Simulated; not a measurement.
## Alloy series in CuI

Take CuI in the zinc blende structure (space group F-43m, No. 216; a = 6.0793 Å) as the base.

The other end (x = 1) is AgI in the zinc blende structure (space group F-43m, No. 216): 36.40 Å³/atom, gap 1.34 eV.

Ag replaces a fraction x of Cu; each row is one arrangement (x, atoms in the cell, starting space group or random), fully relaxed.

Method: PBE (plane waves to 420 eV, PAW, spin-orbit coupling left out).

```csv
change,band gap,mixing energy,density
base,1.10 eV,–,5.63 g/cm³
"x(Ag) = 0.25, 8 atoms, Amm2",1.01 eV,…,5.58 g/cm³
"x(Ag) = 0.25, 8 atoms, P-43m",…,…,5.57 g/cm³
"x(Ag) = 0.25, 8 atoms, P-4m2",1.00 eV,+6 meV/atom,5.58 g/cm³
"x(Ag) = 0.5, 4 atoms, P-4m2",1.01 eV,+9 meV/atom,5.52 g/cm³
"x(Ag) = 0.75, 8 atoms, Amm2",…,+11 meV/atom,5.45 g/cm³
"x(Ag) = 0.75, 8 atoms, P-4m2",1.06 eV,+8 meV/atom,5.44 g/cm³
"x(Ag) = 0.75, 8 atoms, Pmm2",1.06 eV,+6 meV/atom,5.45 g/cm³
```

### Question
Fill in the withheld entries from the trend.

### Answer

- x(Ag) = 0.25, 8 atoms, Amm2, mixing energy: +15 meV/atom
- x(Ag) = 0.25, 8 atoms, P-43m, band gap: 1.04 eV
- x(Ag) = 0.25, 8 atoms, P-43m, mixing energy: +10 meV/atom
- x(Ag) = 0.75, 8 atoms, Amm2, band gap: 1.07 eV

Each cell is one ordered arrangement of few atoms, which overstates ordering effects compared with a random alloy. Spin-orbit coupling, missing from the scalar runs, can matter with I. Stability against distortions was not tested. The final runs are not spin-polarised.

The program is a first-principles code.
